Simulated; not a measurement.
Structures of equal composition on the (0001) surface of 4H silicon carbide (Si plane on top): (√3x√3)R30° B adatom at H3; (√3x√3)R30° B adatom at T4. The slabs share one bottom face, and each structure is named by its start. These are constructed structures in small cells; real faces may alloy, dewet or reconstruct in larger ones, and not all known structures of the face are among them. Slabs of about 10 Å, Fermi-Dirac smearing of 0.025 eV. Bottom of the slabs: H caps. Relaxed from the named starts with such symmetry as they have, on meshes of like density; energies extrapolated to zero smearing; spin only where a row says so; no spin-orbit coupling, no U. Brackets mark spin-polarised runs, whose order is one that fits the cell. Where a second, spin-polarised start was run, the lower counts.

Computed with PBE (plane waves to 420 eV, PAW).

### Question
Put the candidates in order of energy per 1x1 cell, lowest first, for PBE.

### Answer
(√3x√3)R30° B adatom at T4 (0.000 eV, gap 2.42 eV on the mesh), (√3x√3)R30° B adatom at H3 (0.557 eV, gap 1.21 eV on the mesh)
